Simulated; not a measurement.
A 33-atom cell of N interstitial in fcc Ag, charge 0, off equilibrium (a step of a relaxation). The numbers are results of PBE, PAW (plane waves to 420 eV), not measurements. 6×6×6 shifted k-points, no spin polarisation. The relaxation began from host sites. No random moves were made, so the site's symmetry is held. Other starts of this defect can end lower.

```
33
Lattice="8.297 0.000 0.000 0.000 8.297 0.000 0.000 0.000 8.297" Properties=species:S:1:pos:R:3 pbc="T T T"
Ag     0.000     0.000     0.000
Ag     0.000     2.074     2.074
Ag     2.074     0.000     2.074
Ag     2.074     2.074     0.000
Ag     0.000     0.000     4.148
Ag     0.000     2.074     6.223
Ag     2.074     0.000     6.223
Ag     2.074     2.074     4.148
Ag     0.000     4.148     0.000
Ag     0.000     6.223     2.074
Ag     2.074     4.148     2.074
Ag     2.074     6.223     0.000
Ag     0.000     4.148     4.148
Ag     0.000     6.223     6.223
Ag     2.074     4.148     6.223
Ag     2.074     6.223     4.148
Ag     4.148     0.000     0.000
Ag     4.148     2.074     2.074
Ag     6.223     0.000     2.074
Ag     6.223     2.074     0.000
Ag     4.148     0.000     4.148
Ag     4.148     2.074     6.223
Ag     6.223     0.000     6.223
Ag     6.223     2.074     4.148
Ag     4.148     4.148     0.000
Ag     4.148     6.223     2.074
Ag     6.223     4.148     2.074
Ag     6.223     6.223     0.000
Ag     4.148     4.148     4.148
Ag     4.148     6.223     6.223
Ag     6.223     4.148     6.223
Ag     6.223     6.223     4.148
N      4.148     4.148     2.074
```

**Question.** Which atoms (counted from 1) feel the largest forces, and how much energy is released by the end of this relaxation?

**Answer.** 
| atom | Fx | Fy | Fz | size (eV/Å) |
|---|---|---|---|---|
| Ag11 | -1.96 | 0.00 | 0.00 | 1.96 |
| Ag26 | 0.00 | 1.96 | 0.00 | 1.96 |
| Ag27 | 1.96 | 0.00 | 0.00 | 1.96 |
| Ag29 | 0.00 | 0.00 | 1.96 | 1.96 |
| Ag25 | 0.00 | 0.00 | -1.96 | 1.96 |
| Ag18 | 0.00 | -1.96 | 0.00 | 1.96 |
Relaxation lowers the energy by 0.75 eV.
